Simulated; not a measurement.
SnSe (model structure, started from the MnP type, Pnma, No. 62, 8 atoms in the cell) was calculated with PBE (PAW).

Settings: plane-wave cutoff 500 eV, 8×10×6 k mesh (along the axes of the cell as run), Fermi–Dirac smearing 0.05 eV, scalar-relativistic PAW data made under PBE.

Cell (relaxed at this level):

Space group Pnma (No. 62); a = 8.5855 Å, b = 4.1838 Å, c = 6.2298 Å, α = 90.00°, β = 90.00°, γ = 90.00°

```
atom  site  symmetry       x       y       z
----  ----  --------  ------  ------  ------
Sn      4c       .m.  0.1148  0.2500  0.8134
Se      4c       .m.  0.1664  0.2500  0.3694
```

**Question.** Give the computed band gap.

**Answer.** 
band gap: 0.10 eV (read on the k mesh, so the true gap may be smaller or closed; under three smearing widths, so not firm)

Spin–orbit coupling is not included.

Computed values are for the static lattice.

The result took very roughly 19 core-minutes.

A model structure was made by putting elements into a prototype or built by hand; this one is a hypothetical form of SnSe. It shares the space group Pnma with the known layered GeS-type phase, but not its structure, so the gap isn't that of ordinary SnSe.

The program is a code for electronic structure.
